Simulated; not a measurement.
Step 6 of a relaxation of a melt-quenched model of amorphous C120B12. It is a model cell: composition and starting density were chosen by hand, and all elements were melted together.

```
BC10
1.0
   10.40728     0.04974    -0.26467
    0.04974    10.51337    -0.06534
   -0.26467    -0.06534    10.40090
C B
120 12
Direct
  0.20037   0.80122   0.39345
  0.48836   0.42063   0.04835
  0.64156   0.08642   0.10754
  0.60195   0.28002   0.24371
  0.48029   0.25446   0.90655
  0.01109   0.99218   0.44488
  0.94283   0.37857   0.21529
  0.08267   0.04366   0.34392
  0.56723   0.33833   0.46819
  0.88917   0.89231   0.81829
  0.66880   0.95339   0.31682
  0.23765   0.18826   0.25339
  0.38957   0.80864   0.97634
  0.86425   0.94513   0.59593
  0.13633   0.35501   0.59463
  0.22916   0.65925   0.21667
  0.10196   0.24081   0.05232
  0.84143   0.39136   0.29908
  0.55282   0.61677   0.41408
  0.28373   0.52079   0.02748
  0.53066   0.13653   0.65384
  0.52081   0.69881   0.83634
  0.06059   0.58887   0.45169
  0.74754   0.23056   0.62297
  0.93559   0.37388   0.70716
  0.28793   0.74611   0.31146
  0.20322   0.85372   0.62305
  0.20382   0.90209   0.05888
  0.53852   0.11348   0.41204
  0.11517   0.46854   0.85532
  0.59126   0.22798   0.36836
  0.16004   0.63247   0.55684
  0.17133   0.74337   0.89364
  0.12319   0.21267   0.62782
  0.06639   0.99721   0.21737
  0.54273   0.29961   0.01835
  0.97718   0.86259   0.43330
  0.11782   0.82063   0.99575
  0.89182   0.53178   0.03246
  0.37597   0.35449   0.60405
  0.30723   0.74561   0.88210
  0.87988   0.25376   0.65905
  0.51850   0.76320   0.96529
  0.02123   0.42250   0.60518
  0.34076   0.03550   0.69079
  0.22867   0.95768   0.71516
  0.34850   0.95068   0.47382
  0.33804   0.07336   0.54936
  0.51502   0.48539   0.16111
  0.59226   0.42065   0.25604
  0.01801   0.57444   0.79723
  0.51601   0.68528   0.28485
  0.82413   0.93882   0.16121
  0.50744   0.11257   0.88475
  0.81823   0.71090   0.32707
  0.13215   0.97669   0.79606
  0.83830   0.31629   0.41381
  0.98842   0.85518   0.03547
  0.80387   0.57047   0.65317
  0.97353   0.51852   0.52011
  0.33534   0.90344   0.05247
  0.32130   0.59652   0.13921
  0.87293   0.83403   0.51399
  0.06599   0.78282   0.37755
  0.66516   0.14527   0.67334
  0.46250   0.14515   0.52464
  0.13550   0.21912   0.78310
  0.68317   0.63132   0.66049
  0.44722   0.59515   0.19158
  0.12994   0.11775   0.99898
  0.09902   0.62172   0.21084
  0.74699   0.64923   0.88020
  0.38992   0.67681   0.79423
  0.38326   0.02212   0.11149
  0.63877   0.71845   0.20558
  0.25556   0.55309   0.60734
  0.96527   0.92107   0.15611
  0.95044   0.24955   0.45440
  0.80708   0.70575   0.46858
  0.61388   0.73068   0.05841
  0.00991   0.32136   0.99265
  0.55156   0.98540   0.37326
  0.35224   0.57289   0.70760
  0.16812   0.16072   0.38627
  0.21861   0.15259   0.52687
  0.25402   0.41245   0.57518
  0.60882   0.22603   0.12129
  0.64756   0.06248   0.87464
  0.95429   0.41960   0.08181
  0.24922   0.87039   0.49980
  0.14486   0.73960   0.64894
  0.13287   0.09968   0.86624
  0.97439   0.17958   0.58429
  0.08340   0.71113   0.77600
  0.37377   0.35481   0.86033
  0.78797   0.93906   0.02635
  0.44430   0.90365   0.39365
  0.72148   0.67120   0.00805
  0.37984   0.44707   0.97068
  0.44802   0.08392   0.75157
  0.41786   0.78310   0.32686
  0.14645   0.26080   0.18427
  0.74213   0.62437   0.22705
  0.81270   0.96067   0.72846
  0.80195   0.61140   0.09850
  0.85879   0.58790   0.53554
  0.02966   0.65717   0.33274
  0.04741   0.30821   0.26066
  0.69807   0.02927   0.99412
  0.71893   0.02020   0.21881
  0.15415   0.52105   0.98412
  0.87922   0.88143   0.95082
  0.94938   0.04345   0.54872
  0.05465   0.24812   0.37677
  0.16222   0.02091   0.11701
  0.71207   0.04751   0.76162
  0.46764   0.28269   0.54125
  0.88633   0.50244   0.75006
  0.64258   0.65939   0.78770
  0.28291   0.08233   0.17092
  0.87181   0.56594   0.88413
  0.49753   0.06990   0.04400
  0.56747   0.47292   0.39912
  0.02633   0.32763   0.84127
  0.05540   0.55016   0.08713
  0.65119   0.66351   0.51504
  0.02869   0.85877   0.78835
  0.73001   0.48114   0.27076
  0.71758   0.29930   0.49644
  0.21960   0.34420   0.81676
  0.73993   0.83245   0.26552
  0.39633   0.43370   0.73002
```

All values below come from PBE, scalar-relativistic without spin-orbit coupling (plane waves to 420 eV, PAW). Sampling: one k-point at (1/4, 1/4, 1/4); Fermi-Dirac width 0.05 eV; no spin polarisation. One k-point is coarse where levels lie close to the Fermi energy, as here: forces can move by some tenths of an eV/Å on a denser mesh.

Q: Predict the force on each atom.

A: 
```csv
atom,Fx,Fy,Fz
C1,-0.20,-0.15,0.11
C2,-0.16,-0.08,0.00
C3,0.15,0.27,0.09
C4,-0.05,0.19,0.03
C5,0.07,-0.18,0.15
C6,0.07,0.11,-0.21
C7,-0.16,0.05,0.08
C8,0.02,0.13,0.10
C9,0.46,-0.37,-0.38
C10,-0.06,0.01,-0.13
C11,-0.23,-0.16,-0.18
C12,0.10,-0.23,-0.12
C13,-0.04,-0.06,-0.10
C14,0.04,0.36,0.08
C15,-0.01,-0.09,-0.06
C16,0.16,-0.17,-0.19
C17,0.11,-0.06,-0.03
C18,0.12,-0.15,0.06
C19,0.60,-0.54,-0.14
C20,0.17,0.08,0.05
C21,0.04,0.18,0.10
C22,0.06,0.15,0.55
C23,0.80,-0.03,0.44
C24,0.09,-0.02,0.19
C25,0.24,0.20,0.13
C26,0.01,0.14,0.06
C27,-0.05,0.11,0.09
C28,0.16,-0.10,0.02
C29,-0.09,-0.27,0.04
C30,-0.12,0.15,-0.04
C31,-0.16,0.23,0.17
C32,-0.08,-0.17,-0.37
C33,0.06,-0.03,-0.09
C34,0.28,-0.01,-0.15
C35,-0.14,-0.14,-0.02
C36,-0.08,0.12,0.04
C37,-0.12,0.25,0.13
C38,-0.10,0.09,0.03
C39,0.12,0.26,-0.07
C40,0.20,0.31,0.06
C41,-0.01,0.21,0.05
C42,-0.12,-0.11,0.00
C43,-0.06,-0.20,-0.33
C44,-0.19,-0.03,0.11
C45,-0.22,0.05,0.01
C46,0.03,-0.14,-0.09
C47,-0.03,-0.02,0.04
C48,0.16,-0.04,0.11
C49,-0.21,-0.22,-0.25
C50,0.82,-0.04,0.38
C51,-0.11,0.02,0.07
C52,-0.18,0.14,-0.06
C53,-0.18,0.00,-0.05
C54,0.08,0.06,-0.19
C55,1.02,-0.68,-0.29
C56,-0.06,-0.04,0.07
C57,-0.14,0.29,-0.15
C58,-0.05,0.04,-0.10
C59,0.08,0.02,-0.08
C60,0.20,0.36,-0.26
C61,0.05,-0.05,-0.07
C62,-0.08,0.14,0.00
C63,0.07,-0.21,-0.14
C64,-0.19,-0.30,0.02
C65,-0.17,-0.11,-0.12
C66,-0.02,-0.05,-0.32
C67,0.02,-0.19,0.08
C68,-0.05,0.00,0.10
C69,-0.06,-0.03,-0.02
C70,-0.03,-0.02,0.12
C71,0.18,-0.06,0.39
C72,-0.07,0.02,0.04
C73,-0.12,-0.17,-0.23
C74,-0.08,0.03,0.00
C75,-2.76,2.26,-0.96
C76,0.19,-0.30,0.10
C77,0.10,0.14,0.02
C78,0.12,-0.01,0.06
C79,-0.57,0.13,0.36
C80,-0.18,0.30,0.50
C81,-0.09,0.03,0.10
C82,0.23,0.26,-0.05
C83,-0.05,0.39,0.11
C84,-0.07,-0.01,-0.19
C85,-0.23,-0.10,-0.01
C86,-0.12,0.07,0.15
C87,-0.08,-0.16,-0.21
C88,-0.16,0.11,0.02
C89,0.14,-0.35,-0.13
C90,-0.01,-0.05,-0.20
C91,-0.03,-0.05,0.04
C92,-0.02,0.20,-0.04
C93,-0.12,-0.01,-0.26
C94,0.04,0.03,-0.02
C95,0.07,0.10,0.11
C96,0.10,-0.08,-0.10
C97,-0.19,-0.11,-0.02
C98,-0.07,-0.05,0.15
C99,0.08,-0.12,0.02
C100,0.18,0.04,-0.14
C101,0.14,0.02,-0.11
C102,-0.18,0.15,-0.01
C103,3.15,-1.66,0.72
C104,0.00,-0.11,0.02
C105,0.01,-0.52,0.39
C106,-0.05,-0.17,0.21
C107,-1.05,0.32,-0.60
C108,0.37,-0.17,0.06
C109,0.05,0.17,-0.02
C110,-0.02,-0.10,-0.20
C111,0.03,0.06,-0.03
C112,0.13,-0.03,0.07
C113,-0.17,-0.16,0.09
C114,-0.15,0.19,-0.03
C115,-0.07,-0.01,-0.19
C116,0.02,0.06,-0.02
C117,-0.26,-0.08,0.49
C118,-0.07,-0.02,0.11
C119,0.03,-0.06,-0.28
C120,0.02,0.16,0.32
B121,0.32,-0.10,-0.02
B122,-0.06,-0.01,0.12
B123,-0.32,-0.19,0.19
B124,0.59,0.00,-0.06
B125,-0.08,0.02,-0.01
B126,0.03,-0.03,0.08
B127,0.08,-0.04,0.09
B128,-1.04,0.74,-0.23
B129,0.04,0.20,-0.12
B130,-0.43,0.15,0.04
B131,-0.06,-0.26,0.17
B132,-0.07,-0.23,-0.01
```
(forces in eV/Å)
